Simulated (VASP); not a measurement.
MgSe: band gap against strain

MgSe (rock salt, Fm-3m, 20.838 Å³/atom and stress up to 0.03 GPa in the relaxed cell, cube axes along x, y and z) under a strain ε along a cube axis (axis z), the other axes held. PBE in VASP (plane waves, PAW), 480 eV, 10×10×10 Γ-centred mesh, Gaussian smearing 0.05 eV; ions are relaxed, or left where forces stay under 0.02 eV/Å, within the symmetry of each cell. Gaps are the smallest on the run's k-mesh, which can miss an edge that lies off it, without spin-orbit coupling; in all rows the valence edge lies at Γ and the conduction edge at about 1.1 Å⁻¹ from Γ.

Here s stands for strain and Eg for gap.

| strain (%) | gap (eV) |
|---|---|
| 0.00 | 1.75 |
| 0.50 | 1.72 |
| 1.00 | 1.69 |
| 1.50 | 1.66 |
| 3.00 | ? |

The 4 complete rows are fitted with a straight line, Eg against s. Means: s 0.75000, Eg 1.705. About the means, the sum of products is -0.075000 and the sum of squares of s is 1.2500; the slope is their ratio. Least squares gives Eg = 1.750 - 0.0600·s. Residuals (row less fit): 0.000, 0.000, 0.000, 0.000; standard error 0.000 (degrees of freedom: 2). Over these rows the gap moves by about -6 eV per unit strain; the zero residuals reflect gaps rounded to 0.01 eV, not an exact slope.

Question: Estimate the missing Eg (s = 3.00); what did the run itself give?

Answer: Eg = 1.750 - 0.0600 × 3.0 = 1.570 eV. The calculation gives 1.58 eV, 0.010 eV above the prediction (5.9 % of the range of Eg in the table). The row lies outside the fitted rows, so this is an extrapolation. The scatter of the fitted rows lies at the last printed digit.

Spin-orbit coupling is left out, which can shift this property for MgSe. Rows are the converged runs of the series near zero and its far end, less any whose ions stayed unrelaxed beside relaxed ones; series whose fitted rows scatter by over a few per cent of the range, as at a crossing or softening among them, aren't shown in this form. Most that stay on the fit to the last digits aren't either.
